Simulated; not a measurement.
Consider a periodic stack without vacuum, hexagonal WC (0 0 1) on alpha quartz (0 0 1) (film strained to the substrate, started from cuts of the bulks and a machine-learned relaxation; slabs Si8O18 and W12C9, which can lie off the formulas): substrate slab Si8O18, film W12C9, surface cells [[1, 0], [0, 1]] and [[1, 2], [-2, -1]], film strained by -0.8 and -0.8 %, outermost planes O/O and W/W as cut, which need not be the usual terminations and can put a slab off its formula. Its start:

```
CELL_PARAMETERS angstrom
      5.02052    -0.00038    -0.15854
     -2.51080     4.34828    -0.00918
     -2.77107    -0.20918    27.42357
ATOMIC_POSITIONS crystal
  Si 0.88182 0.43080 0.07396
  Si 0.55732 0.49663 0.20863
  Si 0.43479 0.94801 0.14176
  O  0.06538 0.33889 0.03879
  O  0.60365 0.80229 0.17922
  O  0.63027 0.11058 0.09611
  O  0.72011 0.59502 0.03837
  O  0.39829 0.20030 0.17092
  O  0.09627 0.67335 0.11878
  Si 0.09549 0.47881 0.27622
  Si 0.70862 0.54664 0.41087
  Si 0.62296 0.01729 0.34316
  O  0.33677 0.41757 0.25144
  O  0.75375 0.86269 0.38569
  O  0.86528 0.16601 0.30276
  O  0.89899 0.56772 0.23362
  O  0.58857 0.28405 0.36808
  O  0.28414 0.76119 0.31656
  Si 0.22094 0.48483 0.47725
  Si 0.77002 0.00022 0.54404
  O  0.44783 0.42294 0.44836
  O  0.98142 0.88519 0.57913
  O  0.95343 0.16644 0.49752
  O  0.04557 0.62665 0.44019
  O  0.71409 0.22215 0.57850
  O  0.42892 0.71337 0.52436
  W  0.39760 0.55239 0.65581
  W  0.06041 0.88515 0.64971
  W  0.72704 0.22011 0.64960
  W  0.47981 0.57040 0.75673
  W  0.14619 0.90354 0.75629
  W  0.81261 0.23693 0.75632
  C  0.77331 0.56162 0.70395
  C  0.43816 0.89785 0.70404
  C  0.09981 0.22473 0.70368
  W  0.56436 0.58865 0.86114
  W  0.23084 0.92185 0.86069
  W  0.89769 0.25501 0.86111
  C  0.85514 0.57909 0.80871
  C  0.52218 0.91304 0.80871
  C  0.18832 0.24606 0.80873
  W  0.65126 0.60783 0.96781
  W  0.31232 0.93930 0.96157
  W  0.98641 0.27489 0.96778
  C  0.93705 0.59381 0.91379
  C  0.60993 0.93191 0.91337
  C  0.27391 0.26723 0.91351
```

The start was prepared with a machine-learned potential and then four earlier steps of this same relaxation, so it already lies near the result, and the result is one local minimum, with the in-plane cell held and forces under 0.04 eV/Å; the film can end far from its bulk form.

Method: PBE (plane waves to 420 eV, PAW). No spin–orbit coupling; the runs are not spin-polarised. Its k-point mesh 6×6×1, Fermi–Dirac width 0.05 eV.

**Question.** Predict the relaxed interface.

**Answer.** 
| Item | Value |
|---|---|
| interface area | 21.8 Å² |
| period | 27.26 Å |
| heights between the nearest atoms of the two slabs at the two interfaces | 1.93 and 1.93 Å |
| Si–W contacts across the interfaces within 1.22 times the sum of covalent radii | 4, mean 3.23 Å |
| O–W contacts across the interfaces within 1.22 times the sum of covalent radii | 4, mean 1.94 Å |
